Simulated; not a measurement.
A computed series for C: response to strain

Start from C in the diamond structure (space group Fd-3m, No. 227; a = 3.572 Å). Axes: x, y, z lie along the cube axes.

Strains are applied to the cell and any free atomic positions relax; under biaxial strain the out-of-plane vector relaxes too; under stress the whole cell relaxes.

Method: PBE (PAW, no spin-orbit coupling), earlier PAW set.

Notes on the quantities. electron mass: principal values.

| variant | electron mass | space group | volume per atom |
|---|---|---|---|
| base | 0.29, 0.29, 1.7 mₑ (off the special points) | Fd-3m (No. 227) | 5.70 Å³ |
| biaxial strain −3.51 %, plane normal [001], relaxed out of plane | 0.29, 0.29, 1.6 mₑ (off the special points) | I4_1/amd (No. 141) | 5.35 Å³ |
| biaxial strain +0.21 %, plane normal [110], relaxed out of plane | 0.29, 0.29, 1.7 mₑ (off the special points) | Imma (No. 74) | 5.72 Å³ |
| uniaxial strain ε_xx = +0.79 % | 0.29, 0.29, 1.6 mₑ (off the special points) | I4_1/amd (No. 141) | 5.74 Å³ |
| uniaxial strain ε_xx = +3.77 % | 0.29, 0.29, 1.5 mₑ (off the special points) | I4_1/amd (No. 141) | 5.91 Å³ |
| uniaxial strain ε_zz = −4.26 % | 0.29, 0.29, 1.5 mₑ (off the special points) | I4_1/amd (No. 141) | 5.45 Å³ |
| uniaxial stress, 3 GPa tension along x | 0.29, 0.29, 1.6 mₑ (off the special points) | I4_1/amd (No. 141) | 5.71 Å³ |
| tensor shear ε_xy = +0.96 % | 0.25, 0.36, 1.8 mₑ (off the special points) | Imma (No. 74) | 5.69 Å³ |
| tensor shear ε_xy = +0.83 % | 0.25, 0.35, 1.7 mₑ (off the special points) | Imma (No. 74) | 5.69 Å³ |
| tensor shear ε_yz = +3.39 % | – | Imma (No. 74) | 5.69 Å³ |

A biaxial case was relaxed in a doubled cell and then solved in the primitive one. The levels and masses belong to the bands next to the band gap. Masses are band curvatures over ±0.01 Å⁻¹ around the edge. Stability under load was not tested beyond the relaxation. Labels are those of the standard path for the cell's own space group.
